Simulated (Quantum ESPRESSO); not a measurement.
# Quick settings and what they miss: BaHfS3 (R3m, 5 atoms in the cell)

Self-consistent single point.

```yaml
crystal:
  lattice:
    - [3.48526, -2.01222, 2.84668]
    - [0.00000, 4.02444, 2.84668]
    - [-3.48526, -2.01222, 2.84668]
  atoms:
    - { symbol: Ba, position: [0.00863, 0.00863, 0.00863] }
    - { symbol: Hf, position: [0.51048, 0.51048, 0.51048] }
    - { symbol: S, position: [0.51314, 0.51314, 0.01142] }
    - { symbol: S, position: [0.01142, 0.51314, 0.51314] }
    - { symbol: S, position: [0.51314, 0.01142, 0.51314] }
```

Method of the run: PBEsol, PseudoDojo standard norm-conserving (PBESOL) pseudopotentials (plane waves; Quantum ESPRESSO).

Base settings: ecutwfc = 60 Ry; occupations = smearing; smearing = fermi-dirac; degauss = 0.0036749 Ry; potentials = {Ba: Ba.upf, Hf: Hf.upf, S: S.upf}; K_POINTS = automatic 6 6 6 0 0 0; conv_thr = 1e-10 Ry; mixing_beta = 0.5.

Tight run (finer mesh or higher cutoff; not a proven limit): ecutwfc: 60 Ry → 84 Ry; conv_thr: 1e-10 Ry → 7.3e-11 Ry; K_POINTS: automatic 6 6 6 0 0 0 → automatic 9 9 9 0 0 0. It gave top of the valence band (on the code's own zero) 8.31 eV; gap on the k-point mesh 0.60 eV; pressure 0.64 GPa; largest force (vector length) 0.015 eV/Å.

Quick runs, as changes from the base:
- A: the base itself
- B: ecutwfc: 60 Ry → 30 Ry; smearing: fermi-dirac → gaussian; degauss: 0.0036749 Ry → 0.036749 Ry; K_POINTS: automatic 6 6 6 0 0 0 → automatic 2 2 2 1 1 1
- C: smearing: fermi-dirac → methfessel-paxton; degauss: 0.0036749 Ry → 0.0147 Ry; K_POINTS: automatic 6 6 6 0 0 0 → automatic 4 4 4 0 0 0; potentials: PseudoDojo standard norm-conserving (LDA) [LDA (PW92)]
- D: ecutwfc: 60 Ry → 30 Ry; K_POINTS: automatic 6 6 6 0 0 0 → automatic 4 4 4 0 0 0; potentials: PseudoDojo standard norm-conserving (LDA) [LDA (PW92)]
- E: ecutwfc: 60 Ry → 36 Ry; K_POINTS: automatic 6 6 6 0 0 0 → automatic 3 3 3 0 0 0
- F: ecutwfc: 60 Ry → 42 Ry; K_POINTS: automatic 6 6 6 0 0 0 → automatic 8 8 8 1 1 1
- G: tstress: true → default; K_POINTS: automatic 6 6 6 0 0 0 → automatic 2 2 2 0 0 0; input_dft: default → hse; nqx1: default → 2; nqx2: default → 2; nqx3: default → 2; potentials: PseudoDojo standard norm-conserving (PBE) [HSE06]

Energies are extrapolated to zero smearing width, which holds to low order in the width alone (under cold and Methfessel-Paxton smearing the free energy itself is taken).

Dashes: gap of B, left out as unsure on this mesh or at this smearing; time of B, D, E, under 30 s; energy of C, D, G, another energy zero; pressure of G, no comparable value; count of G, another kind of functional, whose work the count does not hold.

Gaps are read on each run's own mesh, which may miss the band edges.

† marks runs with another functional, U, potentials or spin treatment: their distance from the tight run is not a convergence error alone.

The count of work is k-points × plane waves × bands × iterations; it is no time. Core times come from one kind of shared machine and are given to one figure; runs under 30 s give none.

The starting cell comes from a database of computed structures (which also holds hypothetical and non-ambient phases and stackings), without a prior relaxation at this level. Its lattice was rescaled by a random factor within 2.5 % of one. Spin-orbit coupling is off.

| run | energy less tight (meV/atom) | pressure less tight (GPa) | largest miss in a force vector (eV/Å) | gap on the mesh less tight (eV) | count of work / tight | core time / tight (rough) |
|---|---|---|---|---|---|---|
| A | 0.6 | 0.01 | 0.007 | -0.054 | 0.23 | 0.2 |
| B | 202.6 | -6.63 | 0.129 | – | 0.0054 | – |
| C† | – | -2.35 | 0.054 | -0.138 | 0.10 | 0.08 |
| D† | – | -9.04 | 0.052 | -0.144 | 0.036 | – |
| E | 109.4 | -2.06 | 0.127 | 0.240 | 0.020 | – |
| F | 17.0 | -0.85 | 0.002 | 0.250 | 0.25 | 0.2 |
| G† | – | – | 0.338 | 0.541 | – | 2 |

The base run finds a smaller gap than the tight one, whose mesh may miss a band edge.

Among the runs at the tight run's level, the energy misses run from 0.6 to 202.6 meV/atom.
